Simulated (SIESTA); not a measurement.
## A series of runs on WN (P-6m2, 2 atoms in the cell)

```xyz
2
Lattice="2.8900 0.0000 0.0000 -1.4450 2.5028 0.0000 0.0000 0.0000 2.8300" Properties=species:S:1:pos:R:3 pbc="T T T"
N      0.0000     0.0000     0.0000
W      0.0000     1.6685     1.4150
```

Base run A: LDA PW92, numerical atomic orbitals DZP, PseudoDojo LDA standard norm-conserving potentials (rewritten from UPF to PSML) in SIESTA, self-consistent single point.

Its settings: XC.functional = LDA; XC.authors = PW92; potentials = PseudoDojo LDA standard; PAO.BasisSize = DZP; PAO.EnergyShift = 0.01 Ry; MeshCutoff = 350 Ry; kgrid.MonkhorstPack = 7 7 6; OccupationFunction = FD; ElectronicTemperature = 0.1 eV; MaxSCFIterations = 150; SCF.Mixer.Method = Pulay; SCF.Mixer.Weight = 0.2; SCF.Mixer.History = 8; SCF.DM.Tolerance = 1.0E-04.

The starting cell comes from a database of published, mostly measured structures (it also holds non-ambient and calculated ones), without a prior relaxation at this level. Spin polarisation is off; with an odd number of electrons in the cell that forces a metal, and a magnetic state may lie lower. Values carry the incompleteness of an atom-centred basis. In the base run, with a pressure of about -7 GPa the cell is away from its equilibrium volume at this level. Without a gap this mesh is coarse (it stands for a supercell whose shortest vector is 17 Å).

ΔF is the free energy per atom less that of run A. 

Run A gave: pressure (GPa) -7.11; TS (meV/atom) 21.7.

Runs:
- B: OccupationFunction: FD → MP; ElectronicTemperature: 0.1 eV → 0.05 eV; OccupationMPOrder: default → 0
- C: OccupationFunction: FD → MP; OccupationMPOrder: default → 0
- D: ElectronicTemperature: 0.1 eV → 0.3 eV
- E: OccupationFunction: FD → MP; ElectronicTemperature: 0.1 eV → 0.2 eV; OccupationMPOrder: default → 1
- F: OccupationFunction: FD → MP; ElectronicTemperature: 0.1 eV → 0.3 eV; OccupationMPOrder: default → 1

Problem. What does run B change against A?

Solution. The free energy rises by 12.1 meV/atom and the pressure goes from -7.11 to -7.35 GPa.

Problem. What does run D change against A?

Solution. The free energy drops by 69.6 meV/atom and the pressure goes from -7.11 to -5.68 GPa.

| run | ΔF (meV/atom) | pressure (GPa) | TS (meV/atom) |
|---|---|---|---|
| A | 0.00 | -7.11 | 21.7 |
| B | 12.1 | -7.35 | 1.1 |
| C | 10.4 | -7.31 | 4.6 |
| D | -69.6 | -5.68 | 144.3 |
| E | 11.7 | -7.31 | 2.9 |
| F | 10.0 | -7.27 | 5.6 |
